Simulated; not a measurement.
Co on the 1x1 (10-10) surface of wurtzite AlN (cut with top plane Al + N), one in a 2x1 cell, started at the site 'top Al #2'

All values below come from PBE (plane waves to 420 eV, PAW).

Slab: 33 atoms, 8.9 Å thick at the start under the adsorbate (thin: gaps and levels are the slab's own); k 3x4x1, smearing 0.01 eV, dipole-corrected; 16 atoms held, the rest relaxed; held to the start's symmetry, so lower structures may exist; spin-polarised, ending with about 1.0 μB a cell; orders that need a larger cell were not tried, no spin-orbit, no U, no dispersion correction. At the end it is bonded to Al + 2 N. In PBE this state lies 0.33 eV over the lowest of the starts that converged ('hollow Al').

The adsorption energy against an atom of hcp Co, ferromagnetic is 2.78 eV. The change of the step from the bottom to the top vacuum level, against the clean slab is -0.087 eV and the energy released by relaxation is 0.99 eV. The height of the binding atom over the mean of the host atoms within 0.3 Å of the top one is 1.270 Å and the magnetic moment of the cell comes out as 1.00 μB. The nearest host atoms of the binding atom is N at 2.10 Å, N at 2.10 Å, Al at 2.31 Å and the largest move of a host atom is 0.28 Å. The cost is about 16 core-minutes (a rough figure).

A negative adsorption energy means that the adsorbate is more stable on the surface than in its reference.
